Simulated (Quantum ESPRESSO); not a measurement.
# Convergence test for SiO₂ (Pbcn, 36 atoms in the cell)

```xyz
36
Lattice="8.5296 0.0000 0.0000 0.0000 10.2482 0.0000 0.0000 0.0000 4.7533" Properties=species:S:1:pos:R:3 pbc="T T T"
Si     2.4457     9.3861     0.2879
Si     6.0839     0.8622     4.4654
Si     1.8191     5.9863     2.6646
Si     6.7105     4.2619     2.0887
Si     6.7105     5.9863     4.4654
Si     1.8191     4.2619     0.2879
Si     6.0839     9.3861     2.0887
Si     2.4457     0.8622     2.6646
Si     0.0000     8.0255     1.1883
Si     0.0000     2.2227     3.5650
Si     4.2648     7.3469     3.5650
Si     4.2648     2.9014     1.1883
O      7.6019     8.9170     2.1277
O      0.9278     1.3312     2.6256
O      5.1926     6.4554     4.5043
O      3.3371     3.7929     0.2490
O      3.3371     6.4554     2.6256
O      5.1926     3.7929     2.1277
O      0.9278     8.9170     0.2490
O      7.6019     1.3312     4.5043
O      3.3659     8.2100     4.5424
O      5.1638     2.0383     0.2110
O      0.8989     7.1624     2.1657
O      7.6307     3.0858     2.5876
O      7.6307     7.1624     0.2110
O      0.8989     3.0858     4.5424
O      5.1638     8.2100     2.5876
O      3.3659     2.0383     2.1657
O      1.5288     4.6888     1.7910
O      7.0009     5.5595     2.9624
O      2.7361     0.4353     4.1676
O      5.7936     9.8129     0.5857
O      5.7936     0.4353     2.9624
O      2.7361     9.8129     1.7910
O      7.0009     4.6888     0.5857
O      1.5288     5.5595     4.1676
```

Computed with PBEsol, GBRV 1.5 ultrasoft (PBESOL) pseudopotentials (plane waves; Quantum ESPRESSO 7.5).

The starting cell comes from a database of computed structures (which also holds hypothetical and non-ambient phases and stackings), without a prior relaxation at this level. Its lattice was rescaled by a random factor within 2.5 % of one. In the base run, with a pressure of about 16 GPa the cell is away from its equilibrium volume at this level. In the base run, forces exceed 1 eV/Å.

Held fixed: occupations = fixed; potentials = {Si: si_pbesol_v1.uspp.F.UPF, O: o_pbesol_v1.2.uspp.F.UPF}; K_POINTS = automatic 2 2 3 0 0 0; nbnd = 100; conv_thr = 1e-08 Ry; mixing_beta = 0.5. Moved along with it: ecutrho.

ΔF is the free energy per atom less that of the last row (70 Ry).

```json
[
 {"ecutwfc": "16 Ry", "ΔF (meV/atom)": "6018.3", "pressure (GPa)": "-200.53", "largest force (eV/Å)": "2.247", "gap on the mesh (eV)": "4.946", "plane waves": "3056", "iterations": "10"},
 {"ecutwfc": "20 Ry", "ΔF (meV/atom)": "2033.0", "pressure (GPa)": "-87.28", "largest force (eV/Å)": "1.309", "gap on the mesh (eV)": "5.826", "plane waves": "4272", "iterations": "11"},
 {"ecutwfc": "24 Ry", "ΔF (meV/atom)": "650.6", "pressure (GPa)": "-27.82", "largest force (eV/Å)": "1.011", "gap on the mesh (eV)": "5.941", "plane waves": "5604", "iterations": "11"},
 {"ecutwfc": "28 Ry", "ΔF (meV/atom)": "181.4", "pressure (GPa)": "-0.01", "largest force (eV/Å)": "1.092", "gap on the mesh (eV)": "6.019", "plane waves": "7056", "iterations": "10"},
 {"ecutwfc": "32 Ry", "ΔF (meV/atom)": "?", "pressure (GPa)": "11.40", "largest force (eV/Å)": "1.080", "gap on the mesh (eV)": "6.043", "plane waves": "8598", "iterations": "11"},
 {"ecutwfc": "36 Ry", "ΔF (meV/atom)": "11.7", "pressure (GPa)": "15.11", "largest force (eV/Å)": "1.074", "gap on the mesh (eV)": "6.048", "plane waves": "10250", "iterations": "10"},
 {"ecutwfc": "40 Ry", "ΔF (meV/atom)": "7.8", "pressure (GPa)": "15.96", "largest force (eV/Å)": "1.075", "gap on the mesh (eV)": "6.048", "plane waves": "12012", "iterations": "10"},
 {"ecutwfc": "46 Ry", "ΔF (meV/atom)": "6.6", "pressure (GPa)": "15.82", "largest force (eV/Å)": "1.074", "gap on the mesh (eV)": "6.049", "plane waves": "14796", "iterations": "10"},
 {"ecutwfc": "52 Ry", "ΔF (meV/atom)": "?", "pressure (GPa)": "15.73", "largest force (eV/Å)": "1.072", "gap on the mesh (eV)": "6.049", "plane waves": "17800", "iterations": "10"},
 {"ecutwfc": "60 Ry", "ΔF (meV/atom)": "0.47", "pressure (GPa)": "15.88", "largest force (eV/Å)": "1.071", "gap on the mesh (eV)": "6.050", "plane waves": "22076", "iterations": "10"},
 {"ecutwfc": "70 Ry", "ΔF (meV/atom)": "0.00", "pressure (GPa)": "15.96", "largest force (eV/Å)": "1.071", "gap on the mesh (eV)": "6.050", "plane waves": "27755", "iterations": "10"}
]
```

Q: Complete the blanks.

A: 
- 32 Ry, ΔF (meV/atom): 42.0
- 52 Ry, ΔF (meV/atom): 3.2
